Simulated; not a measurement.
CdSe under load (space group R3m), r2SCAN with spin-orbit coupling, rigid bands. Condition of this run: uniaxial stress along [111] of 2 GPa (compression positive) (the target of the relaxation). Band gap 0.86 eV, N_c = 7.96e17 cm⁻³ and N_v = 1.10e19 cm⁻³ at 300 K, conductivity masses of 0.105 mₑ (electrons) and 0.484 mₑ (holes). Take k_BT = 0.02585 eV.

Task: What built-in voltage has an abrupt junction with N_A = 1e16 and N_D = 1e17 cm⁻³, all dopants ionised?

Result: V_bi = E_g/e − (k_BT/e) ln(N_c N_v/(N_A N_D)) = 0.86 − 0.02585 × 9.08 = 0.63 V, for the computed gap.

Task: Find the intrinsic carrier density and the intrinsic Fermi level.

Result: n_i = √(N_c N_v) exp(−E_g/2k_BT) = 2.96e18 × exp(−16.63) = 1.8e11 cm⁻³. The level lies (k_BT/2) ln(N_v/N_c) = 34 meV from mid-gap (positive towards the conduction band). Each 0.1 eV added to the gap lowers n_i by a factor of 6.9.

Task: A film of it is 5 nm thick. Estimate the confinement energies in an infinite well.

Result: ħ²π²/(2m t²) = 0.376 eV·nm²/(m/mₑ × t²) gives 143 meV for electrons and 31.1 meV for holes, so the gap would widen to about 1.03 eV. Finite barriers and nonparabolic bands lower this, and with several valleys or bands the heaviest mass along the normal sets the lowest level, not this average.

Rigid bands with the computed gap; masses take one relaxation time for all states.
